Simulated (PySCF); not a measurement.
A user runs PySCF on As (Pm-3m, 1 atom in the cell) and asks whether the run is sound. The aim is a self-consistent single point with DFT PBESOL, Gaussian basis gth-szv, GTH pseudopotentials gth-pbe, FFT density fitting with multigrid.

Cell that was meant: a = 2.7321 Å, b = 2.7321 Å, c = 2.7321 Å, α = 90.00°, β = 90.00°, γ = 90.00°.

Part of the input:

```python
kdft.max_cycle = 60
kdft.diis_start_cycle = 5
kdft.damp = 0.5
kdft = scf.addons.smearing_(kdft, sigma=0.1, method='gauss')
kdft.kernel()

res = dict(e_tot=kdft.e_tot, converged=kdft.converged, nao=cell.nao, mesh=cell.mesh, nelectron=cell.nelectron)
```

Output, abridged:

```
pyscf/pbc/gto/cell.py:1403: UserWarning: Electron number 5 and spin 0 are not consistent in cell

   [... lines left out ...]
diis_start_cycle = 5
diis_space = 8
diis_damp = 0
SCF conv_tol = 1e-08
SCF conv_tol_grad = None
SCF max_cycles = 60

******** PBC SCF flags ********
N kpts = 512
Exchange divergence treatment (exxdiv) = ewald
    madelung (= occupied orbital energy shift) = 0.06869487770748964
    Total energy shift due to Ewald probe charge = -1/2 * Nelec*madelung = -0.171737194269
Smearing method = gauss
DF object = <pyscf.pbc.df.fft.FFTDF object>
Uniform grid, mesh = [19 19 19]
Set gradient conv threshold to 0.0001
nelec by numeric integration = 4.999999999999595
init E= -6.27436007225736
    sigma = 0.1  Optimized mu = 0.320739864359  entropy = 0.574337039011
nelec by numeric integration = 4.999999999998775
    Total E(T) = -6.24114180931897  Free energy = -6.29857551322008  E0 = -6.26985866126953
cycle= 1 E= -6.24114180931897  delta_E= 0.0332  |g|= 0.0104  |ddm|= 31.8
    sigma = 0.1  Optimized mu = 0.320256254358  entropy = 0.574831449576
nelec by numeric integration = 4.999999999998812
    Total E(T) = -6.24109276754475  Free energy = -6.29857591250233  E0 = -6.26983434002354
   [... lines left out ...]
cycle= 6 E= -6.24104527088346  delta_E= -2.3e-07  |g|= 3.96e-07  |ddm|= 0.000166
    sigma = 0.1  Optimized mu = 0.319796141278  entropy = 0.575307725609
nelec by numeric integration = 4.999999999998844
    Total E(T) = -6.24104526675486  Free energy = -6.29857603931581  E0 = -6.26981065303533
cycle= 7 E= -6.24104526675486  delta_E= 4.13e-09  |g|= 5.98e-12  |ddm|= 2.96e-06
    sigma = 0.1  Optimized mu = 0.319796141278  entropy = 0.57530772561
nelec by numeric integration = 4.999999999998842
    Total E(T) = -6.2410452667548  Free energy = -6.29857603931581  E0 = -6.26981065303531
Extra cycle  E= -6.2410452667548  delta_E= 5.68e-14  |g|= 8.57e-14  |ddm|= 3.88e-11
converged SCF energy = -6.2410452667548
electrons per cell = 5.000000
highest filled level = 0.314852 Ha, lowest empty level = 0.323648 Ha
```

**Question.** Can these results be used? Check the input.

**Answer.** The run is not sound. The fault is an energy in the wrong unit. A bare number is read in the key's own unit, and eV, Ry (13.6 eV) and Ha (27.2 eV) lie far apart, so the setting ends up far from the one that was meant. To fix it, convert the value to the unit that the key expects. The run converged in 7 iterations without an error; against the sound input the free energy drops by 790 meV/atom.

The sound input it was made from differs as follows (other fixes are possible):
```diff
-kdft = scf.addons.smearing_(kdft, sigma=0.1, method='gauss')
+kdft = scf.addons.smearing_(kdft, sigma=0.00367493, method='gauss')
```

With that input, the run converged in 6 iterations: free energy E − TS -170.6033 eV; Fermi level (on the code's own zero) 8.55 eV (DFT PBESOL, Gaussian basis gth-szv, GTH pseudopotentials gth-pbe, FFT density fitting with multigrid).

On the sound input: the starting cell comes from a database of computed structures (which also holds hypothetical and non-ambient phases and stackings), without a prior relaxation at this level. Its lattice was rescaled by a random factor within 2.5 % of one. Values carry the incompleteness of an atom-centred basis.
